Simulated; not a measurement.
rock-salt MgO (1 1 1) on 3C silicon carbide (1 1 1) (film strained to the substrate, faces as cut)

A periodic stack without vacuum, rock-salt MgO (1 1 1) on 3C silicon carbide (1 1 1) (film strained to the substrate, faces as cut): substrate slab C6Si6, film Mg5O4, surface cells [[0, -1], [1, -1]] and [[0, -1], [1, -1]], film strained by +3.0 and +3.0 %, faces C/Si and Mg/Mg as cut (like faces can put a slab off its formula). The carbide is cut between layers so that its outermost C and Si atoms each keep only one bond to the slab, not the three of the usual (1 1 1) faces.

The start was prepared with a machine-learned potential, and the result is one local minimum, with the in-plane cell held and forces under 0.04 eV/Å; the film can end far from its bulk form.

These are PBE (plane waves to 420 eV, PAW) values and carry that method's errors. Scalar-relativistic, without spin–orbit coupling; PBE gaps are too small against experiment. Its k-point mesh 9×9×1, Fermi–Dirac width 0.05 eV.

interface area: 8.3 Å²
period: 27.73 Å
gaps between the outermost planes at the two interfaces: 2.03 and 1.42 Å
C–Mg contacts across the interfaces within 1.22 times the sum of covalent radii: 3, mean 2.28 Å
Mg–Si contacts across the interfaces within 1.22 times the sum of covalent radii: 3, mean 2.71 Å
two interfaces: unlike (C–Mg at one, Si–Mg at the other)
spin-polarised check at this geometry: falls back to no moment
slope of the mean potential energy in the substrate: -9.5 MV/cm × e

```yaml
crystal:
  lattice:
    - [3.09706, 0.00005, -0.02114]
    - [1.54856, 2.68220, -0.00003]
    - [-1.35052, 0.78028, 27.73977]
  atoms:
    - { symbol: C, position: [0.99157, 0.52200, 0.02621] }
    - { symbol: C, position: [0.38518, 0.82505, 0.11719] }
    - { symbol: C, position: [0.77908, 0.12806, 0.20849] }
    - { symbol: C, position: [0.17313, 0.43106, 0.29968] }
    - { symbol: C, position: [0.56733, 0.73403, 0.39090] }
    - { symbol: C, position: [0.96134, 0.03712, 0.48173] }
    - { symbol: Si, position: [0.03584, 0.49967, 0.09321] }
    - { symbol: Si, position: [0.43044, 0.80240, 0.18524] }
    - { symbol: Si, position: [0.82438, 0.10542, 0.27639] }
    - { symbol: Si, position: [0.21838, 0.40844, 0.36758] }
    - { symbol: Si, position: [0.61253, 0.71141, 0.45886] }
    - { symbol: Si, position: [0.00661, 0.01447, 0.54970] }
    - { symbol: Mg, position: [0.72274, 0.65660, 0.62296] }
    - { symbol: Mg, position: [0.11575, 0.96039, 0.71110] }
    - { symbol: Mg, position: [0.50779, 0.26436, 0.79896] }
    - { symbol: Mg, position: [0.89943, 0.56852, 0.88679] }
    - { symbol: Mg, position: [0.29073, 0.87223, 0.97499] }
    - { symbol: O, position: [0.41676, 0.30963, 0.66387] }
    - { symbol: O, position: [0.80902, 0.61365, 0.75150] }
    - { symbol: O, position: [0.20127, 0.91760, 0.83938] }
    - { symbol: O, position: [0.59303, 0.22171, 0.92725] }
```
